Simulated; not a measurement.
## Band gap (eV)

Cell A: AlAs (zinc blende, F-43m), 2 atoms in the cell, k-point mesh 10×10×10 on the run's own vectors. Conventional cell: a = b = c = 5.728 Å, α = β = γ = 90.00°.

Cell B: GaP (zinc blende, F-43m), 2 atoms in the cell, k-point mesh 10×10×10 on the run's own vectors. Conventional cell: a = 5.505 Å, b = 5.505 Å, c = 5.505 Å, α = 90.00°, β = 90.00°, γ = 90.00°.

Plane-wave PAW calculations with the program, its default PAW set, cutoff 420 eV, 500 eV for r2SCAN. The structures are at rest with PBE; other levels are single points on them. HSE06 runs on coarser k-point meshes, which give the PBE gaps of the finer ones within 0.03 eV. Neutral cells; Fermi-Dirac smearing of at most 0.05 eV in the solids, energies taken to zero width. The lattices are those relaxed with PBE, so at other levels the solids can be strained, which adds to the spread. The runs are scalar-relativistic, without spin-orbit coupling. A dispersion term ran beside these levels; it doesn't touch the electrons. Gaps are highest filled to lowest empty Kohn-Sham level on the run's k-point mesh, states of defects and surfaces included; edges off the mesh make the true gap smaller, and under 0.08 eV counts as none.

| cell | PBE | r2SCAN | HSE06 |
|---|---|---|---|
| A | 1.50 (indirect) | 1.85 (indirect) | 2.13 |
| B | 1.58 (direct) | 1.90 (indirect) | … |

Some entries are withheld; supply them.


- B, HSE06: 2.31
